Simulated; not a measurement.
**Worked sum: energy of one form of MgSe over another**

Subject: the energy of one form of MgSe over another. The value is E(A) − E(B), in meV per atom.

A: MgSe (rock salt, Fm-3m), 2 atoms in the cell. Conventional cell: a = 5.5086 Å, b = 5.5086 Å, c = 5.5086 Å, α = 90.00°, β = 90.00°, γ = 90.00°.

B: MgSe (wurtzite, P6₃mc), 4 atoms in the cell; this is a cell whose start was taken from, or built on, an entry of a structure database, and that this text hasn't matched to a measured one.
```xyz
4
Lattice="4.2553 0.0000 0.0000 -2.1277 3.6852 0.0000 0.0000 0.0000 6.8657" Properties=species:S:1:pos:R:3 pbc="T T T"
Mg     2.1277     1.2284     3.4200
Mg     0.0000     2.4568     6.8528
Se     2.1277     1.2284     6.0204
Se     0.0000     2.4568     2.5875
```

Method: PAW, neutral cells at 0 K with nuclei at rest, on structures from PBE. The program runs with its default PAW set. Other levels take these structures. The lattices are those relaxed with PBE, so at other levels the solids can be strained, which can shift the difference. The r2SCAN runs included a D4 dispersion term, which is taken off here; the PBEsol runs had none.

Total energies of the cells in eV, at zero smearing width. They compare only within one column; the weights balance every element.

```json
[
 {"cell": "A: MgSe (rock salt)", "atoms": "2", "weight": "+2", "r2SCAN": "-7407.45266", "PBEsol": "-7338.77604"},
 {"cell": "B: MgSe (wurtzite)", "atoms": "4", "weight": "−1", "r2SCAN": "-14814.94883", "PBEsol": "-14677.37835"}
]
```

r2SCAN: 2 × (-7407.45266) − (-14814.94883) = 0.044 eV; dividing by 4 atoms gives 11 meV/atom.

PBEsol: 2 × (-7338.77604) − (-14677.37835) = -0.174 eV; dividing by 4 atoms gives -43 meV/atom.

What follows from the r2SCAN value: Against the thermal energy at 300 K, k_BT = 25.9 meV, the difference of 10.9 meV per atom is 0.42 k_BT. To turn the order at 1000 K, where k_BT = 86.2 meV, the higher one would need 0.13 k_B per atom more entropy.
